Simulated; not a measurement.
Subject: the formation energy of AlOF (P1) from the elements. Reaction: Al (fcc) + 1/2 F2 (gas) + 1/2 O2 (gas) → AlOF (P1). The sign is products less reactants. The value is per atom of the solid.

AlOF (P1), 9 atoms in the cell; this is a structure built by hand that this text hasn't matched to a measured one, k-point mesh 8×8×6 on the run's own vectors.
```xyz
9
Lattice="5.2040 0.0117 -0.0482 2.6082 4.8296 0.0361 -0.0496 0.0821 5.7546" Properties=species:S:1:pos:R:3 pbc="T T T"
Al     6.5092     2.2999     1.1736
Al     3.7144     2.5818     4.6469
Al     5.3948     4.8685     2.7581
O      1.8409     0.7023     1.4421
F      2.3600     3.0449     5.6736
O      3.5505     1.2240     3.7088
F      5.0355     2.2967     0.1049
F      4.1384     4.1067     3.9410
O      6.2940     3.4507     2.3863
```

Al (fcc, Fm-3m), 1 atom in the cell, k-point mesh 26×26×26 on the run's own vectors. Conventional cell: a = 4.041 Å, b = 4.041 Å, c = 4.041 Å, α = 90.00°, β = 90.00°, γ = 90.00°.

An isolated F2 molecule (singlet) in a box of 11 × 11 × 13 Å.

An isolated O2 molecule (triplet) in a box of 11 × 11 × 13 Å.

All numbers come from an electronic-structure code, plane waves with PAW, its PAW set soft_1, cutoff 420 eV. The structures are at rest with PBE; other levels are single points on them. HSE06 runs on coarser k-point meshes, mended by the PBE difference between the two meshes. Some cells are metallic or hold partly filled levels, where a hybrid on a coarse mesh is less sure. Neutral cells; Fermi-Dirac smearing of at most 0.10 eV in the solids, energies taken to zero width. The lattices are those relaxed with PBE, so at other levels the solids can be strained. A dispersion term (D3(BJ), or D4 for r2SCAN) was computed beside these levels and is taken off wherever the name lacks it. Space groups of crystals are read within 0.01 Å. Static lattices, no vibrational contributions. No structure search was made; lower ones may exist.

Task: Give the value at the level HSE06.

Result: -3.14 eV/atom, for Al (fcc) + 1/2 F2 (gas) + 1/2 O2 (gas) → AlOF (P1).
